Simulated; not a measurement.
**B on the Zn site + O vacancy (B_Zn+V_O) (wurtzite ZnO host)**

All values below come from PBE, PAW (plane waves to 420 eV). The supercell holds 96 host sites (3×2×2 repeats of a cell of 8 atoms), with a 2×2×2 shifted k-point sampling for the final energies. Sites at the start: the Zn site; O 2.00 Å away. Finite-size correction: monopole term and site-potential alignment. Dielectric constants: PBE linear response of the host. Host gap at this level: 0.74 eV. These values are not converged in cell size to better than tenths of an eV. PBE underestimates the host's gap, which shifts levels and can delocalise carriers. Spin–orbit coupling is left out. Each state is the lowest found from its start.

Formation energies E_f are given with the Fermi level at the valence-band maximum. Chemical conditions: O-rich (Δμ(O) = 0.00 eV, Δμ(Zn) = -2.85 eV, Δμ(B) = -5.92 eV, bounded by B2O3 (P3_121); only phases computed here count, gases as isolated molecules at 0 K); Zn-rich (Δμ(O) = -2.85 eV, Δμ(Zn) = 0.00 eV, Δμ(B) = -1.65 eV, bounded by B2O3 (P3_121); only phases computed here count, gases as isolated molecules at 0 K). Reference phases: B: alpha boron, O: O2 molecule in a box, Zn: hcp Zn.

The name describes the start; the neighbours show where the atoms ended.

Charges with a result: +2, +1, 0, −1. Others weren't obtained, and one of them could lie lower, also by skipping a charge.

| charge | moment (μB) | largest move off a lattice site (Å) | neighbours of the last B atom of the defect at the end (Å) | image correction with alignment (eV) | E_f, O-rich (eV) | E_f, Zn-rich (eV) |
|---|---|---|---|---|---|---|
| +2† | quenched | 0.60 | O 1.42, O 1.42, O 1.42, Zn 2.88, Zn 2.88, Zn 2.99, Zn 2.99 | 0.35 | – | – |
| +1 | not spin-polarised | 0.63 | O 1.42, O 1.42, O 1.42, Zn 2.87, Zn 2.87, Zn 2.98, Zn 2.98 | 0.00 | 4.52 | 0.25 |
| 0† | quenched | 0.63 | O 1.41, O 1.42, O 1.42, Zn 2.87, Zn 2.87, Zn 2.98, Zn 2.98 | – | – | – |
| −1† | not spin-polarised | 0.62 | O 1.41, O 1.42, O 1.42, Zn 2.87, Zn 2.87, Zn 2.99, Zn 2.99 | 0.23 | – | – |

† Not settled in this cell, so no level is given: charge +2: a level filled in part, carriers not clearly localised; charge 0: a level filled in part, carriers not clearly localised, level within 0.1 eV of a band edge or past it; charge −1: carriers not clearly localised, level within 0.1 eV of a band edge or past it.

Starting moments that weren't kept: charge +2 began with 1 μB and ended with 0.0; charge 0 began with 1 μB and ended with 0.0.

Flagged in the runs: a doubtful potential alignment, a host whose relaxation on this sampling wasn't shown to rest.

All states together cost very roughly 13 core-hours.
